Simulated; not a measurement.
For HfO2 (Pbca, No. 61, 24 atoms in the cell; start mp-1858; a measured phase of this formula has another space group), PBEsol (PAW) gives:

```
Property                Value
---------------  ------------
cohesive energy  8.17 eV/atom
band gap              4.24 eV
```

### Question
What does r²SCAN (plane waves, PAW) give for the same quantities?

### Answer

- cohesive energy: 7.80 eV/atom (drops by 0.37 eV/atom)
- band gap: 4.84 eV (increases by 0.60 eV)

Changes are worked out from the printed values.

Unless a cell is named, each level is at its own relaxed cell (PBEsol 10.95, r²SCAN 11.05 Å³/atom).

Levels without +SOC leave out spin–orbit coupling, which shifts energies and cells of such heavy elements.

Levels without +SOC have no spin–orbit coupling; where heavier elements are present it shifts gaps, mostly down, and can invert bands. Density-functional gaps are differences of (generalised) Kohn–Sham levels.

Caveats: the relaxation could not lower the start's symmetry, so the cell can be a saddle point above a distorted one (PBEsol, r²SCAN). The program's density-functional and Hartree–Fock values are scalar-relativistic unless marked +SOC, with PAW data made under PBE.

A start named mp-… is a Materials Project structure, which need not be a measured phase.
